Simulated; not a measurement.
**GaCuSe2, response to strain**

Base system: GaCuSe₂ in the chalcopyrite structure (space group I-42d, No. 122).

```
CELL_PARAMETERS angstrom
     -2.83601     2.83601     5.63158
      2.83601    -2.83601     5.63158
      2.83601     2.83601    -5.63158
ATOMIC_POSITIONS crystal
  Cu 0.75000 0.25000 0.50000
  Cu 0.00000 0.00000 0.00000
  Ga 0.25000 0.75000 0.50000
  Ga 0.50000 0.50000 0.00000
  Se 0.11877 0.12500 0.49377
  Se 0.63123 0.62500 0.50623
  Se 0.37500 0.88123 0.00623
  Se 0.87500 0.36877 0.99377
```

Cartesian axes are those of the cell as printed.

Strains are applied to the cell and any free atomic positions relax; under stress the whole cell relaxes.

Level of theory: DFT with PBE, PAW potentials and a 420 eV plane-wave cutoff, without spin-orbit coupling, earlier PAW set.

Notes on the quantities. energy relative to the base: free energy F.

| variant | band gap | energy relative to the base | volume per atom | space group |
|---|---|---|---|---|
| base | zero | 0 meV/atom | 22.65 Å³ | I-42d (No. 122) |
| isotropic strain −4.51 % | 0.59 eV | +93 meV/atom | 19.72 Å³ | I-42d (No. 122) |
| isotropic strain +2.61 % | zero | +24 meV/atom | 24.47 Å³ | I-42d (No. 122) |
| uniaxial strain ε_xx = +5.25 % | zero | +16 meV/atom | 23.84 Å³ | I2_12_12_1 (No. 24) |
| uniaxial stress, 8 GPa compression along x | zero | +0.325 eV/atom | 19.29 Å³ | I2_12_12_1 (No. 24) |

A case with no gap was solved on a k-mesh chosen for an insulator, which is coarse for it. Stability under load was not tested beyond the relaxation. All final runs are without spin polarisation. Under uniaxial stress, 8 GPa compression along x the cell changed shape so far that it is another structure. Gaps under 0.05 eV, about the width of the smearing, are given as zero. The zero or small gap of GaCuSe2 can change with the level of theory.
